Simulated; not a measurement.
# A computed series for Na3Sb: pressure series

Consider Na3Sb (space group P6_3/mmc, No. 194).

```yaml
crystal:
  lattice:
    - [5.31225, 0.00000, 0.00000]
    - [-2.65612, 4.60054, 0.00000]
    - [0.00000, 0.00000, 9.45285]
  atoms:
    - { symbol: Sb, position: [0.33333, 0.66667, 0.25000] }
    - { symbol: Sb, position: [0.66667, 0.33333, 0.75000] }
    - { symbol: Na, position: [0.00000, 0.00000, 0.25000] }
    - { symbol: Na, position: [0.00000, 0.00000, 0.75000] }
    - { symbol: Na, position: [0.33333, 0.66667, 0.58243] }
    - { symbol: Na, position: [0.66667, 0.33333, 0.08243] }
    - { symbol: Na, position: [0.33333, 0.66667, 0.91757] }
    - { symbol: Na, position: [0.66667, 0.33333, 0.41757] }
```

Cell and atoms are relaxed at each pressure.

Calculations: PBEsol/PAW, no spin-orbit coupling.

| pressure (GPa) | volume per atom (Å³/atom) |
|---|---|
| -1 | 30.524 |
| 0 | 28.878 |
| 0.3 | 28.465 |
| 0.7 | 27.960 |
| 1.5 | 27.064 |
| 3 | 25.723 |
| 5 | 24.321 |
| 7.5 | ? |
| 10 | 21.917 |

### Question
Fit the third-order Birch–Murnaghan form P(V) = (3B₀/2)[(V₀/V)^(7/3) − (V₀/V)^(5/3)]·[1 + (3/4)(B₀′ − 4)((V₀/V)^(2/3) − 1)] (squares taken in P) to the rows shown and predict the withheld row.

### Answer
Least squares on the printed values gives V₀ = 28.877 Å³/atom, B₀ = 20.3 GPa, B₀′ = 4.2; this predicts 22.977 Å³/atom, and the run gives 22.978 Å³/atom, in agreement.

Load acts through the strain it causes; cell and atoms are relaxed under it. Stability against distortions was not tested. Competing high-pressure phases were not computed.
